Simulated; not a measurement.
Start of a relaxation of (AlN)14/(GaN)2 wurtzite (0001) superlattice on GaN:

```
CELL_PARAMETERS angstrom
      3.21814     0.00000     0.00000
     -1.60907     2.78699     0.00000
      0.00000     0.00000    39.70076
ATOMIC_POSITIONS crystal
  Al 0.33333 0.66667 0.00000
  N  0.33333 0.66667 0.04662
  Al 0.66667 0.33333 0.06199
  N  0.66667 0.33333 0.10861
  Al 0.33333 0.66667 0.12399
  N  0.33333 0.66667 0.17061
  Al 0.66667 0.33333 0.18598
  N  0.66667 0.33333 0.23260
  Al 0.33333 0.66667 0.24798
  N  0.33333 0.66667 0.29460
  Al 0.66667 0.33333 0.30997
  N  0.66667 0.33333 0.35659
  Al 0.33333 0.66667 0.37197
  N  0.33333 0.66667 0.41859
  Al 0.66667 0.33333 0.43396
  N  0.66667 0.33333 0.48058
  Al 0.33333 0.66667 0.49595
  N  0.33333 0.66667 0.54257
  Al 0.66667 0.33333 0.55795
  N  0.66667 0.33333 0.60457
  Al 0.33333 0.66667 0.61994
  N  0.33333 0.66667 0.66656
  Al 0.66667 0.33333 0.68194
  N  0.66667 0.33333 0.72856
  Al 0.33333 0.66667 0.74393
  N  0.33333 0.66667 0.79055
  Al 0.66667 0.33333 0.80592
  N  0.66667 0.33333 0.85254
  Ga 0.33333 0.66667 0.86892
  N  0.33333 0.66667 0.91858
  Ga 0.66667 0.33333 0.93496
  N  0.66667 0.33333 0.98463
```

Method: PBE (plane waves to 420 eV, PAW). Spin–orbit coupling is left out. Its k-point mesh 9×9×1, Fermi–Dirac width 0.01 eV.

Held fixed: cell quantities a, b, angles; free forces relaxed under 0.02 eV/Å.

Question: What does it relax into, and how much energy is released?

Answer: The energy falls by 0.396 eV, and the end has space group P3m1, which the start had and the run cannot lower.

```
CELL_PARAMETERS angstrom
      3.21814     0.00000     0.00000
     -1.60907     2.78699     0.00000
      0.00000     0.00000    39.81848
ATOMIC_POSITIONS crystal
  Al 0.33333 0.66667 0.99899
  N  0.33333 0.66667 0.04719
  Al 0.66667 0.33333 0.06105
  N  0.66667 0.33333 0.10920
  Al 0.33333 0.66667 0.12305
  N  0.33333 0.66667 0.17121
  Al 0.66667 0.33333 0.18507
  N  0.66667 0.33333 0.23323
  Al 0.33333 0.66667 0.24708
  N  0.33333 0.66667 0.29524
  Al 0.66667 0.33333 0.30910
  N  0.66667 0.33333 0.35726
  Al 0.33333 0.66667 0.37111
  N  0.33333 0.66667 0.41927
  Al 0.66667 0.33333 0.43313
  N  0.66667 0.33333 0.48129
  Al 0.33333 0.66667 0.49514
  N  0.33333 0.66667 0.54330
  Al 0.66667 0.33333 0.55716
  N  0.66667 0.33333 0.60532
  Al 0.33333 0.66667 0.61918
  N  0.33333 0.66667 0.66734
  Al 0.66667 0.33333 0.68119
  N  0.66667 0.33333 0.72935
  Al 0.33333 0.66667 0.74321
  N  0.33333 0.66667 0.79137
  Al 0.66667 0.33333 0.80517
  N  0.66667 0.33333 0.85345
  Ga 0.33333 0.66667 0.86928
  N  0.33333 0.66667 0.91940
  Ga 0.66667 0.33333 0.93507
  N  0.66667 0.33333 0.98532
```
